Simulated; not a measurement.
## TiAl (0 0 1) on tetragonal HfO2 (0 0 1), 2 La on Hf sites of the substrate and one O taken out at each interface (film strained to the substrate, started from cuts of the bulks and a machine-learned relaxation; slabs La4Hf26O58 and Al24Ti16, which can lie off the formulas)

A periodic stack without vacuum, TiAl (0 0 1) on tetragonal HfO2 (0 0 1), 2 La on Hf sites of the substrate and one O taken out at each interface (film strained to the substrate, started from cuts of the bulks and a machine-learned relaxation; slabs La4Hf26O58 and Al24Ti16, which can lie off the formulas): substrate slab La4Hf26O58, film Al24Ti16, surface cells [[-2, 1], [-1, -2]] and [[-2, 2], [-2, -2]], film strained by +0.9 and +0.9 %, outermost planes O/O and Al/Al as cut, which need not be the usual terminations and can put a slab off its formula.

The start was prepared with a machine-learned potential, and the result is one local minimum, with the in-plane cell held and forces under 0.04 eV/Å; the film can end far from its bulk form.

All values below come from PBE (plane waves to 420 eV, PAW). No spin–orbit coupling; the runs are not spin-polarised; PBE gaps are too small against experiment. Its k-point mesh 3×3×1, Fermi–Dirac width 0.05 eV.

| Property | Result |
|---|---|
| interface area | 65.0 Å² |
| period | 27.10 Å |
| heights between the nearest atoms of the two slabs at the two interfaces | 1.71 and 1.66 Å |
| Al–La contacts across the interfaces within 1.22 times the sum of covalent radii | 14, mean 3.43 Å |
| Al–Hf contacts across the interfaces within 1.22 times the sum of covalent radii | 14, mean 3.37 Å |
| Al–O contacts across the interfaces within 1.22 times the sum of covalent radii | 9, mean 1.88 Å |

```yaml
crystal:
  lattice:
    - [8.05961, 0.00000, -0.01130]
    - [0.00002, 8.05957, 0.02795]
    - [-1.64981, -0.71129, 27.09805]
  atoms:
    - { symbol: La, position: [0.48266, 0.56478, 0.06300] }
    - { symbol: La, position: [0.70133, 0.10459, 0.06029] }
    - { symbol: Hf, position: [0.08120, 0.34838, 0.07003] }
    - { symbol: Hf, position: [0.24805, 0.98520, 0.06183] }
    - { symbol: Hf, position: [0.90765, 0.72185, 0.08427] }
    - { symbol: Hf, position: [0.63289, 0.80997, 0.17250] }
    - { symbol: Hf, position: [0.80636, 0.41791, 0.16606] }
    - { symbol: Hf, position: [0.24047, 0.61548, 0.17022] }
    - { symbol: Hf, position: [0.41114, 0.21096, 0.16027] }
    - { symbol: Hf, position: [0.03179, 0.01807, 0.17180] }
    - { symbol: O, position: [0.30299, 0.77627, 0.02673] }
    - { symbol: O, position: [0.99595, 0.55662, 0.03311] }
    - { symbol: O, position: [0.03070, 0.10022, 0.03275] }
    - { symbol: O, position: [0.75179, 0.81574, 0.03043] }
    - { symbol: O, position: [0.42347, 0.73159, 0.13533] }
    - { symbol: O, position: [0.59456, 0.33171, 0.13090] }
    - { symbol: O, position: [0.01359, 0.54707, 0.13589] }
    - { symbol: O, position: [0.17903, 0.15651, 0.12542] }
    - { symbol: O, position: [0.81492, 0.93110, 0.13199] }
    - { symbol: O, position: [0.76307, 0.63305, 0.21260] }
    - { symbol: O, position: [0.94287, 0.23476, 0.20337] }
    - { symbol: O, position: [0.34988, 0.41687, 0.20450] }
    - { symbol: O, position: [0.53053, 0.02622, 0.19875] }
    - { symbol: O, position: [0.14863, 0.82669, 0.20663] }
    - { symbol: O, position: [0.71441, 0.62563, 0.11700] }
    - { symbol: O, position: [0.87877, 0.28274, 0.10264] }
    - { symbol: O, position: [0.28540, 0.44644, 0.10644] }
    - { symbol: O, position: [0.46077, 0.04765, 0.09788] }
    - { symbol: O, position: [0.11281, 0.85131, 0.10862] }
    - { symbol: Hf, position: [0.58861, 0.54301, 0.26978] }
    - { symbol: Hf, position: [0.79193, 0.15237, 0.26771] }
    - { symbol: Hf, position: [0.19428, 0.33837, 0.26314] }
    - { symbol: Hf, position: [0.38291, 0.94259, 0.26354] }
    - { symbol: Hf, position: [0.98194, 0.74086, 0.26733] }
    - { symbol: Hf, position: [0.68495, 0.88046, 0.36209] }
    - { symbol: Hf, position: [0.88701, 0.48758, 0.36735] }
    - { symbol: Hf, position: [0.28193, 0.70430, 0.36495] }
    - { symbol: Hf, position: [0.47668, 0.30455, 0.36743] }
    - { symbol: Hf, position: [0.10185, 0.08854, 0.35970] }
    - { symbol: O, position: [0.46226, 0.72693, 0.23014] }
    - { symbol: O, position: [0.66661, 0.34081, 0.23152] }
    - { symbol: O, position: [0.08158, 0.54152, 0.23452] }
    - { symbol: O, position: [0.24535, 0.12512, 0.22408] }
    - { symbol: O, position: [0.86415, 0.94197, 0.23070] }
    - { symbol: O, position: [0.47517, 0.76955, 0.32570] }
    - { symbol: O, position: [0.68476, 0.36661, 0.32941] }
    - { symbol: O, position: [0.07526, 0.58915, 0.33185] }
    - { symbol: O, position: [0.30091, 0.16541, 0.32257] }
    - { symbol: O, position: [0.88675, 0.98136, 0.33077] }
    - { symbol: O, position: [0.75728, 0.66479, 0.40391] }
    - { symbol: O, position: [0.97554, 0.26519, 0.40305] }
    - { symbol: O, position: [0.38035, 0.50706, 0.40330] }
    - { symbol: O, position: [0.59170, 0.09136, 0.39344] }
    - { symbol: O, position: [0.17974, 0.89513, 0.40420] }
    - { symbol: O, position: [0.77900, 0.66850, 0.30838] }
    - { symbol: O, position: [0.99514, 0.26777, 0.30406] }
    - { symbol: O, position: [0.38158, 0.45939, 0.30460] }
    - { symbol: O, position: [0.59459, 0.03646, 0.29584] }
    - { symbol: O, position: [0.17735, 0.87367, 0.30430] }
    - { symbol: Hf, position: [0.57432, 0.60161, 0.45848] }
    - { symbol: Hf, position: [0.76465, 0.16493, 0.45379] }
    - { symbol: Hf, position: [0.14879, 0.36064, 0.46481] }
    - { symbol: Hf, position: [0.36806, 0.98886, 0.46318] }
    - { symbol: Hf, position: [0.96319, 0.76384, 0.47060] }
    - { symbol: La, position: [0.68799, 0.95684, 0.57115] }
    - { symbol: La, position: [0.90018, 0.44334, 0.56898] }
    - { symbol: Hf, position: [0.31685, 0.67034, 0.54809] }
    - { symbol: Hf, position: [0.41646, 0.29107, 0.56772] }
    - { symbol: Hf, position: [0.13025, 0.02368, 0.57151] }
    - { symbol: O, position: [0.48110, 0.80619, 0.42162] }
    - { symbol: O, position: [0.66164, 0.37848, 0.42925] }
    - { symbol: O, position: [0.06080, 0.57089, 0.42801] }
    - { symbol: O, position: [0.29046, 0.19632, 0.42038] }
    - { symbol: O, position: [0.85512, 0.94616, 0.42937] }
    - { symbol: O, position: [0.50256, 0.78602, 0.51576] }
    - { symbol: O, position: [0.66311, 0.27646, 0.59389] }
    - { symbol: O, position: [0.11465, 0.54528, 0.52171] }
    - { symbol: O, position: [0.25136, 0.16739, 0.51438] }
    - { symbol: O, position: [0.92284, 0.95032, 0.52845] }
    - { symbol: O, position: [0.16858, 0.27728, 0.59857] }
    - { symbol: O, position: [0.41190, 0.52204, 0.60258] }
    - { symbol: O, position: [0.40501, 0.04625, 0.59612] }
    - { symbol: O, position: [0.18214, 0.79050, 0.60001] }
    - { symbol: O, position: [0.78922, 0.63253, 0.50430] }
    - { symbol: O, position: [0.94139, 0.28012, 0.49837] }
    - { symbol: O, position: [0.41674, 0.45980, 0.50532] }
    - { symbol: O, position: [0.57844, 0.11281, 0.49829] }
    - { symbol: O, position: [0.19762, 0.85408, 0.50108] }
    - { symbol: Al, position: [0.93405, 0.54367, 0.67895] }
    - { symbol: Al, position: [0.43941, 0.53660, 0.67078] }
    - { symbol: Al, position: [0.69118, 0.28516, 0.66573] }
    - { symbol: Al, position: [0.93953, 0.03357, 0.66640] }
    - { symbol: Al, position: [0.17916, 0.28978, 0.66806] }
    - { symbol: Al, position: [0.43480, 0.03172, 0.66634] }
    - { symbol: Al, position: [0.69664, 0.77115, 0.67209] }
    - { symbol: Al, position: [0.18005, 0.78268, 0.66856] }
    - { symbol: Ti, position: [0.94905, 0.28520, 0.73958] }
    - { symbol: Ti, position: [0.45237, 0.28728, 0.73657] }
    - { symbol: Ti, position: [0.70354, 0.04102, 0.73678] }
    - { symbol: Ti, position: [0.95303, 0.79666, 0.74384] }
    - { symbol: Ti, position: [0.20029, 0.03924, 0.73684] }
    - { symbol: Ti, position: [0.45120, 0.79155, 0.73883] }
    - { symbol: Ti, position: [0.69966, 0.53761, 0.74354] }
    - { symbol: Ti, position: [0.20354, 0.54433, 0.74035] }
    - { symbol: Al, position: [0.96873, 0.54579, 0.81416] }
    - { symbol: Al, position: [0.46599, 0.54786, 0.81393] }
    - { symbol: Al, position: [0.71983, 0.29096, 0.81395] }
    - { symbol: Al, position: [0.96614, 0.04728, 0.81506] }
    - { symbol: Al, position: [0.21322, 0.29401, 0.81294] }
    - { symbol: Al, position: [0.46780, 0.04391, 0.81299] }
    - { symbol: Al, position: [0.71797, 0.80054, 0.81464] }
    - { symbol: Al, position: [0.21707, 0.79866, 0.81474] }
    - { symbol: Ti, position: [0.98475, 0.30179, 0.89071] }
    - { symbol: Ti, position: [0.47794, 0.29667, 0.88162] }
    - { symbol: Ti, position: [0.73455, 0.05351, 0.89122] }
    - { symbol: Ti, position: [0.98406, 0.80333, 0.89458] }
    - { symbol: Ti, position: [0.22824, 0.05358, 0.89003] }
    - { symbol: Ti, position: [0.48334, 0.80615, 0.88692] }
    - { symbol: Ti, position: [0.74079, 0.55168, 0.88602] }
    - { symbol: Ti, position: [0.22742, 0.54914, 0.88710] }
    - { symbol: Al, position: [0.99682, 0.55057, 0.96350] }
    - { symbol: Al, position: [0.50084, 0.54697, 0.94739] }
    - { symbol: Al, position: [0.73091, 0.31539, 0.95778] }
    - { symbol: Al, position: [0.99911, 0.07101, 0.96367] }
    - { symbol: Al, position: [0.26443, 0.31311, 0.96539] }
    - { symbol: Al, position: [0.48774, 0.06588, 0.95542] }
    - { symbol: Al, position: [0.73772, 0.80697, 0.96236] }
    - { symbol: Al, position: [0.26129, 0.79535, 0.95961] }
```
